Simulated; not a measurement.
Reference: SnO (Pmn2_1), PBEsol+D3BJ, rigid bands (plane waves, PAW, scalar-relativistic); axes and stresses refer to this cell.

```
CELL_PARAMETERS angstrom
      3.30098     0.00000     0.00000
      0.00000     5.60027     0.00000
      0.00000     0.00000     3.62371
ATOMIC_POSITIONS crystal
  Sn 0.00000 0.24269 0.54251
  Sn 0.50000 0.75731 0.04251
  O  0.00000 0.87674 0.70749
  O  0.50000 0.12326 0.20749
```

The Seebeck coefficient, n-type 1e19 cm⁻³ is -214 μV/K and the hole conductivity mass is 0.96 mₑ. The electron conductivity mass comes out as 0.27 mₑ.

Task: Change: spin-orbit coupling switched on. What happens to Seebeck coefficient, n-type 1e19 cm⁻³, hole conductivity mass, electron conductivity mass?

Result: Seebeck coefficient, n-type 1e19 cm⁻³ shrinks in size to -164 μV/K; hole conductivity mass moves little, to 0.96 mₑ; electron conductivity mass moves little, to 0.26 mₑ.

Masses are for dilute carriers at 300 K, harmonic means over directions unless an axis is named. Seebeck coefficients are for the stated density at 300 K, with one relaxation time for all states and whether or not that doping can be reached. Spin-orbit coupling is left out unless a row names it. 

SnO (Pmn2_1) is not the form stable at room temperature and pressure; it is a metastable, high-pressure, high- or low-temperature or hypothetical form. PBEsol with a dispersion correction tends to overbind, so the cell can be several per cent short, in bad cases over ten, which usually narrows a gap: SnO (Pmn2_1).
